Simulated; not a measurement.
# KI: energy against volume

KI (rock salt, Fm-3m, 42.978 Å³/atom and stress up to 0.01 GPa in the relaxed cell, cube axes along x, y and z) under an equal strain ε along all three axes. PBEsol in a plane-wave DFT program (PAW, default set), 420 eV, 8×8×8 Γ-centred mesh, Fermi-Dirac smearing 0.05 eV; ions are relaxed, or left where forces stay under 0.02 eV/Å, within the symmetry of each cell.

Here V stands for volume and E for E less E0.

| volume (Å³/atom) | E less E0 (meV/atom) | pressure (GPa) |
|---|---|---|
| 39.2248 | ? | ? |
| 40.4505 | 6.51 | 0.87 |
| 41.0728 | 3.61 | 0.63 |
| 41.7014 | 1.59 | 0.40 |
| 42.3365 | 0.40 | 0.20 |
| 42.9779 | 0.00 | 0.01 |
| 43.6258 | 0.33 | -0.17 |
| 44.2802 | 1.35 | -0.33 |
| 44.9411 | 3.03 | -0.48 |
| 45.6085 | 5.33 | -0.62 |

Question: Fit E against V with the third-order Birch-Murnaghan form, a cubic in V^(-2/3), and predict the withheld value at V = 39.2248.

Answer: With u = V^(-2/3) - 0.0815, the rows have u = 0.0033628, 0.0025035, 0.0016571, 0.0008234, 0.0000023, -0.0008067, -0.0016036, -0.0023889, -0.0031625. Least squares gives E = -0.004 + 34.7·u + 554543·u² + 3302388·u³. Residuals (row less fit): 0.001, 0.000, -0.001, -0.002, 0.004, 0.003, -0.003, -0.003, 0.002; standard error 0.003 (degrees of freedom: 5). Its minimum lies at u = -0.0000313, so V0 = (0.0814687)^(-3/2) = 43.00. There d²E/du² = 1108000 and d³E/du³ = 1.981e7, so B0 = (4/9) × 43.00^(-7/3) × 1108000 × 0.160218 = 12.2 GPa (the last factor turns the table's units into GPa), and B0' = 4 + (2/3) × 0.0814687 × (1.981e7)/1108000 = 5.0. B0' rests on the cubic coefficient alone and has a standard error below 0.1 from these residuals. At the withheld row, u = 0.0051216, so E = -0.004 + 34.7 × 0.0051216 + 554543 × 0.0051216² + 3302388 × 0.0051216³ = 15.163 meV/atom. The calculation gives 15.16 meV/atom, which the fit meets to the printed digits. The row lies outside the fitted rows, so this is an extrapolation. The scatter of the fitted rows lies at the last printed digit.

Spin-orbit coupling is left out, which can shift these values for the heavy elements here. Other structures, which can take over under pressure, weren't tried. The same form fitted to the pressure column gives B0' = 5.0; series where the two differ by over 0.4 aren't shown. Rows are the converged runs of the series near zero and its far end, less any whose ions stayed unrelaxed beside relaxed ones; series whose fitted rows scatter by over a few per cent of the range, as at a crossing or softening among them, aren't shown in this form.
